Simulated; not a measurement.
# Cubic perovskite CsCdF3

Level of theory: PBE-D3(BJ) (PAW).

Numerical settings: plane-wave cutoff 500 eV, scalar-relativistic PAW data made under PBE.

Cell (relaxed at this level):

CdCsF$_{3}$ has the cubic space group Pm-3m (No. 221), the cubic perovskite structure, Pearson symbol cP5. Cell: a = b = c = 4.5207 Å, α = β = γ = 90.00°. Cs on 1a is surrounded by 12 F at 3.197 Å (cuboctahedral). Cd on 1b has 6 F at 2.260 Å (octahedral). F on 3c is coordinated by 2 Cd at 2.260 Å and 4 Cs at 3.197 Å (octahedral). (Neighbours: up to the widest gap in distance over summed covalent radii, below 1.35, at either atom; cation-cation and far metal-metal contacts left out.)

For cubic perovskite CsCdF3, the equilibrium volume per atom is 18.48 Å³/atom and the lattice constant a is 4.521 Å.

Note: the relaxation could not lower the start's symmetry, so the cell can be a saddle point above a distorted one.

Spin–orbit coupling is not included.

It cost about 70 core-seconds (a rough figure) of CPU time.
